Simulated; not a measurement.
C vacancy in 6H silicon carbide: one set of geometries, relaxed with PBE, evaluated (PAW, plane waves to 420 eV, 500 eV under r2SCAN) with PBE, r2SCAN.

Set-up: 144-site cell; 2×2×1 shifted k-points; start: the C(k) site; charged states image-corrected; energies good to tenths of an eV; flagged in the runs: a host whose relaxation on this sampling wasn't shown to rest.

```
quantity                                            PBE       r2SCAN
--------------------------------------------  ---------  -----------
host gap (eV)                                      2.01            ?
ε(+2/+1) above the VBM (eV)                        1.15            ?
ε(0/−1) above the VBM (eV)                    not bound  not settled
ε(−1/−2) above the VBM (eV)                   not bound  not settled
largest moment on one atom at charge +1 (μB)       0.03            ?
```

Question: Given the lower rungs, what does r2SCAN give?

Answer: 
- host gap (eV), r2SCAN: 2.37
- ε(+2/+1) above the VBM (eV), r2SCAN: 1.30
- largest moment on one atom at charge +1 (μB), r2SCAN: 0.04

"Not bound" means that the carrier spreads over host band states in this cell; a shallow level, bound over tens of ångströms, can't be resolved here.

The program is a first-principles code.
